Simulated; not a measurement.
DFT, PBE0, plane waves, its norm-conserving files: diamond-structure Si, atoms displaced (Si64), 64 atoms. Basis and mesh were picked for this test and aren't claimed converged.

- cell = 10.86, 10.86, 10.86 Å; 90, 90, 90°
- distance to the nearest atom = 2.25 to 2.37 Å
- task = single point
- k mesh = 1×1×1
- hamiltonian.xc = pbe0
- kind of files = nc
- table of files = dft
- scf.occupations.method = fixed
- scf.eigensolver.gamma_real = false
- output.forces = true
- memory maximum (--max-ram) = 200GiB
- accuracy = medium (default)
- basis.precision = auto (default)
- basis.xc_grid = 2 (default)
- scf.eigensolver.kind = auto (default)
- scf.mixing.algorithm = auto (default)
- scf.mixing.preconditioner = auto (default)
- scf.convergence.dr2_threshold = 1e-07 (default)
- scf.lower_state_search = light (default)
- k-points after symmetry = 1
- bands at the start = 192
- electrons = 256
- plane waves at Γ = 31463
- cutoff (eV) = 489.805
- FFT grid = 80×80×80
- symmetry operations = 1

Hardware: AMD EPYC (Zen 5), 96 cores on 1 socket, no SMT, 12 L3 cache groups.

Run on 88 threads, it takes 7.6 s from launch to exit:

```bash
OMP_NUM_THREADS=88 DFT_TIMINGS=1 dft run --backend cpu --threads 88 --max-ram 200GiB --events-out run.ndjson --runs-dir run.runs --progress --plain run.yaml
```

From its output:

```
precision: basis.precision auto
Crystal: 64 atoms, lattice volume = 1281.532 Å³
Basis set: ecut = 489.804952 eV, 31463 PW (Γ), exchange–correlation on 160×160×160 points (8 copies of the dense FFT grid, shifted against one another)
Bands: 192, of which v1, the nominal top of the filled ones, is band 128 counted from 1 (127 counted from 0)
Symmetry: 1 space group operations
k-points: 1
Initial density: superposition of atomic densities (chi_scale 0.1, normalization cell)
Initial wavefunctions: pseudopotential atomic-orbital guess
Eigensolver: davidson (1 slots)
Real-arithmetic eigensolve: not used
Memory: 6.19 GiB modelled of 181.82 GiB budget (scf loop, 3 %)
Memory: 3.06 GiB modelled of 181.82 GiB budget (cold-start seed, 2 %)
preconditioner: auto → none
Initial density: handed on by an earlier stage of this run
Initial wavefunctions: those handed on with the density
Memory: 7.59 GiB modelled of 181.82 GiB budget (hybrid cycle, 4 %)
Memory: 6.91 GiB modelled of 181.82 GiB budget (exchange build, 4 %)
Memory: 7.39 GiB modelled of 181.82 GiB budget (energy derivatives, 4 %)
Memory: 8.03 GiB modelled of 181.82 GiB budget (hybrid band-table solve, 4 %)
...
── phase timings ───────────────────────
phase                  total
diag                  5.567s
ace_build             0.494s
published_bands       0.348s
density               0.213s
exx_symmetrize        0.154s
potential             0.086s
mixing                0.074s
complement_search     0.037s
xc_out                0.035s
forces                0.029s
energy                0.006s
energy_assemble       0.004s
fermi                 0.000s
exx_invariance        0.000s
hubbard               0.000s
efg                   0.000s
work_function         0.000s
charged_cell          0.000s
Σ                     7.047s
```

Each time is the median wall time of two to five repeats, run one at a time on the otherwise empty machine; start-up is included. Processes are pinned to neighbouring cores unless said otherwise. The build: release build for x86-64 with AVX-512, one process with threads; another build can shift the numbers. Scratch files lie in a memory file system.

Question: Read the timing block: which change would cut the largest part, on the same cores and with the result kept within 1.0 meV/atom in energy, 10 meV/Å in forces (largest component)?

Answer: The largest part is band solves (diag), 73 % of the time from launch to exit. The iterations made 14901 applications of H to a band, on 1 k-point in 1 slot. One change that relieves it (others may too): going from scf.eigensolver.gamma_real = false to scf.eigensolver.gamma_real = not set, the fastest of the measured ones that keep the result: 7.6 s to 4.7 s (1.6× as fast). The largest move is in band solves (diag): 5.6 s to 3.1 s. The band solves carry the change: the iterations make 14901 against 15374 applications of H to a band, at 0.37 against 0.2 ms of diag time each (storage of orbitals complex to gamma_real). SCF iterations (all cycles of the run, searches included) go from 21 to 22; applications of H to a band go from 16494 to 16687. These two results differ by: energy under 0.001 meV/atom, forces (largest component) 0.063 meV/Å. Others tried: scf.eigensolver.mixed_precision = true, scf.eigensolver.gamma_real = not set (5.4 s).

Keys are those of the program.
